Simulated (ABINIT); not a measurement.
## A self-consistent single point of Mg₆SiB (Amm2, 8 atoms in the cell) with ABINIT

Method of the run: LDA (PW92), norm-conserving pseudopotentials (PseudoDojo nc-sr-04 LDA standard) (plane waves; ABINIT).

The input file:

```
# Mg6SiB, PseudoDojo nc-sr-04 LDA standard
pp_dirpath "./"
pseudos "Mg.upf, Si.upf, B.upf"
acell 3*1.0
rprim
         7.5302902655    0.0000000000    0.0000000000
         0.0000000000    7.7170103244    8.2164913954
         0.0000000000   -7.7170103244    8.2164913954
natom 8
ntypat 3
znucl 12 14 5
typat 1 1 1 1 1 1 2 3
xred
         0.0000000000    0.6101600000    0.1137200000
         0.0000000000    0.1137200000    0.6101600000
         0.5000000000    0.9424400000    0.2928800000
         0.5000000000    0.2928800000    0.9424400000
         0.5000000000    0.8067700000    0.8067700000
         0.5000000000    0.4064800000    0.4064800000
         0.0000000000    0.6127300000    0.6127300000
         0.0000000000    0.2148400000    0.2148400000
ecut 42 Ha
occopt 3
tsmear 0.00499791
nband 43
kptopt 1
ngkpt 5 4 4
nshiftk 1
shiftk 0 0 0
nstep 60
tolvrs 1.0e-12
prtwf 0
prtden 0
enunit 2
```

The program printed (abridged):

```
 Symmetries : space group Am m 2 (# 38); Bravais oC (1-face-center ortho.)

 -outvars: echo values of preprocessed input variables --------
            acell      1.0000000000E+00  1.0000000000E+00  1.0000000000E+00 Bohr
             ecut      4.20000000E+01 Hartree
           enunit           2
              ixc       -1012
         kptrlatt        5    0    0      0    4    0      0    0    4
          kptrlen      3.76514513E+01
            natom           8
            nband          43
            ngfft          45      72      72
             nkpt          21
            nstep          60
             nsym           4
           ntypat           3
           occopt           3
            rprim      7.5302902655E+00  0.0000000000E+00  0.0000000000E+00
                       0.0000000000E+00  7.7170103244E+00  8.2164913954E+00
                       0.0000000000E+00 -7.7170103244E+00  8.2164913954E+00
          spgroup          38
           tolvrs      1.00000000E-12
           tsmear      4.99791000E-03 Hartree
            typat      1  1  1  1  1  1  2  3
             xred      0.0000000000E+00  6.1016000000E-01  1.1372000000E-01
                       0.0000000000E+00  1.1372000000E-01  6.1016000000E-01
                       5.0000000000E-01  9.4244000000E-01  2.9288000000E-01
                       5.0000000000E-01  2.9288000000E-01  9.4244000000E-01
                       5.0000000000E-01  8.0677000000E-01  8.0677000000E-01
                       5.0000000000E-01  4.0648000000E-01  4.0648000000E-01
                       0.0000000000E+00  6.1273000000E-01  6.1273000000E-01
                       0.0000000000E+00  2.1484000000E-01  2.1484000000E-01
            znucl       12.00000   14.00000    5.00000

== DATASET  1 ==================================================================

 Real(R)+Recip(G) space primitive vectors, cartesian coordinates (Bohr,Bohr^-1):
 R(1)=  7.5302903  0.0000000  0.0000000  G(1)=  0.1327970  0.0000000  0.0000000
 R(2)=  0.0000000  7.7170103  8.2164914  G(2)=  0.0000000  0.0647919  0.0608532
 R(3)=  0.0000000 -7.7170103  8.2164914  G(3)=  0.0000000 -0.0647919  0.0608532
 Unit cell volume ucvol=  9.5494245E+02 bohr^3
 Angles (23,13,12)=  8.64089766E+01  9.00000000E+01  9.00000000E+01 degrees

 getcut: wavevector=  0.0000  0.0000  0.0000  ngfft=  45  72  72
         ecut(hartree)=     42.000   => boxcut(ratio)=   2.00286

12 -1012 1 -1 1510                            pspcod,pspxc,lmax,lloc,mmax
     nproj     2     2     0

12 -1012 2 -1 1510                            pspcod,pspxc,lmax,lloc,mmax
     nproj     2     2     2

12 -1012 1 -1 1498                            pspcod,pspxc,lmax,lloc,mmax
     nproj     2     2     0

   4.37328168E+03                                ecore*ucvol(ha*bohr**3)

_setup2: Arith. and geom. avg. npw (full set) are   12414.713   12414.699

--- !BeginCycle
solver: {iscf: 7, nstep: 60, nline: 4, wfoptalg: 0, }
tolerances: {tolvrs: 1.00E-12, }
...

     iter   Etot(hartree)      deltaE(h)  residm     vres2
 ETOT  1  -362.36327700690    -3.624E+02 3.641E-01 2.817E+03
 ETOT  2  -362.68406007692    -3.208E-01 1.163E-02 1.961E+03
 ETOT  3  -362.82720663111    -1.431E-01 2.641E-03 6.774E+01
 ETOT  4  -362.83085707884    -3.650E-03 1.530E-03 1.147E+00
 ETOT  5  -362.83089734775    -4.027E-05 7.207E-04 3.109E-01
 ETOT  6  -362.83092552232    -2.817E-05 1.518E-03 4.278E-04
   [... 2 lines left out ...]
 ETOT  9  -362.83092557846    -1.082E-10 6.781E-05 5.860E-08
 ETOT 10  -362.83092557845     8.981E-12 8.896E-05 2.357E-09
 ETOT 11  -362.83092557844     6.821E-12 4.322E-05 2.815E-11
 ETOT 12  -362.83092557845    -7.844E-12 6.879E-05 1.080E-12
 ETOT 13  -362.83092557845     4.604E-12 3.261E-05 1.266E-13

 At SCF step   13       vres2   =  1.27E-13 < tolvrs=  1.00E-12 =>converged.

 Cartesian components of stress tensor (hartree/bohr^3)
  sigma(1 1)= -4.46170342E-05  sigma(3 2)=  0.00000000E+00
  sigma(2 2)= -2.82763253E-05  sigma(3 1)=  0.00000000E+00
  sigma(3 3)= -1.32178937E-05  sigma(2 1)=  0.00000000E+00

 ----iterations are completed or convergence reached----

 reduced coordinates (array xred) for    8 atoms
       0.000000000000      0.610160000000      0.113720000000
       0.000000000000      0.113720000000      0.610160000000
       0.500000000000      0.942440000000      0.292880000000
       0.500000000000      0.292880000000      0.942440000000
       0.500000000000      0.806770000000      0.806770000000
       0.500000000000      0.406480000000      0.406480000000
       0.000000000000      0.612730000000      0.612730000000
       0.000000000000      0.214840000000      0.214840000000
 cartesian forces (eV/Angstrom) at end:
    1     -0.00000000000000     0.06873254539487     0.03676082539360
    2     -0.00000000000000    -0.06873254539487     0.03676082539360
    3     -0.00000000000000    -0.08200360812536    -0.00613456914729
    4     -0.00000000000000     0.08200360812536    -0.00613456914729
    5     -0.00000000000000    -0.00000000000000     0.04359805395639
    6     -0.00000000000000    -0.00000000000000     0.00005343801555
    7     -0.00000000000000    -0.00000000000000    -0.00863811177916
    8     -0.00000000000000    -0.00000000000000    -0.09626589268539
 frms,max,avg= 3.9220543E-02 9.6265893E-02   0.000E+00  0.000E+00 -6.821E-05 e/A
 length scales=  1.000000000000  1.000000000000  1.000000000000 bohr
              =  0.529177208590  0.529177208590  0.529177208590 angstroms
 Fermi (or HOMO) energy (hartree) =   0.18640   Average Vxc (hartree)=  -0.35879
 Eigenvalues (hartree) for nkpt=  21  k points:
 kpt#   1, nband= 43, wtk=  0.01250, kpt=  0.0000  0.0000  0.0000 (reduced coord)
  -2.57687   -2.57677   -2.57577   -2.57576   -2.57416   -2.57181   -1.38156   -1.38102
  -1.38066   -1.38042   -1.38036   -1.37996   -1.37968   -1.37962   -1.37916   -1.37915
  -1.37906   -1.37847   -1.37838   -1.37710   -1.37688   -1.37587   -1.37583   -1.37557
  -0.15819   -0.06739    0.01963    0.02959    0.05303    0.11168    0.13763    0.14473
   0.15250    0.19788    0.20269    0.25049    0.31997    0.33490    0.34378    0.34559
   0.36192    0.36612    0.38074
      occupation numbers for kpt#   1
   2.00000    2.00000    2.00000    2.00000    2.00000    2.00000    2.00000    2.00000
   2.00000    2.00000    2.00000    2.00000    2.00000    2.00000    2.00000    2.00000
   2.00000    2.00000    2.00000    2.00000    2.00000    2.00000    2.00000    2.00000
   2.00000    2.00000    2.00000    2.00000    2.00000    2.00000    1.99988    1.99952
   1.99774    0.18303    0.07406    0.00001    0.00000    0.00000    0.00000    0.00000
   0.00000    0.00000    0.00000
 prteigrs : prtvol=0 or 1, do not print more k-points.

 Fermi (or HOMO) energy (eV) =   5.07232   Average Vxc (eV)=  -9.76307
 Eigenvalues (   eV  ) for nkpt=  21  k points:
 kpt#   1, nband= 43, wtk=  0.01250, kpt=  0.0000  0.0000  0.0000 (reduced coord)
 -70.12008  -70.11745  -70.09016  -70.09003  -70.04635  -69.98260  -37.59410  -37.57954
 -37.56961  -37.56304  -37.56138  -37.55060  -37.54295  -37.54146  -37.52877  -37.52861
 -37.52600  -37.51007  -37.50764  -37.47275  -37.46691  -37.43929  -37.43825  -37.43127
  -4.30452   -1.83385    0.53413    0.80518    1.44300    3.03905    3.74507    3.93819
   4.14977    5.38448    5.51544    6.81626    8.70693    9.11299    9.35460    9.40403
   9.84842    9.96265   10.36038
 prteigrs : prtvol=0 or 1, do not print more k-points.

--- !EnergyTerms
comment             : Components of total free energy in Hartree
kinetic             :  2.06466388601336E+02
hartree             :  1.29457615242356E+02
xc                  : -4.89289520789660E+01
Ewald energy        : -1.73238044903654E+02
psp_core            :  4.57962852600956E+00
local_psp           : -3.72854373731712E+02
non_local_psp       : -1.08305961650739E+02
internal            : -3.62823699995370E+02
'-kT*entropy'       : -7.22558307552428E-03
total_energy        : -3.62830925578445E+02
total_energy_eV     : -9.87313159219417E+03
band_energy         : -7.95347310632350E+01
...

-Cartesian components of stress tensor (GPa)         [Pressure=  8.4449E-01 GPa]
- sigma(1 1)= -1.31267825E+00  sigma(3 2)=  0.00000000E+00
- sigma(2 2)= -8.31918074E-01  sigma(3 1)=  0.00000000E+00
- sigma(3 3)= -3.88883793E-01  sigma(2 1)=  0.00000000E+00

 Calculation completed.
```

The run converged in 13 iterations.

The starting cell comes from a database of computed structures (which also holds hypothetical and non-ambient phases and stackings), without a prior relaxation at this level. Its lattice was rescaled by a random factor within 2.5 % of one.

Cost on one core of a shared machine: roughly 9 min.
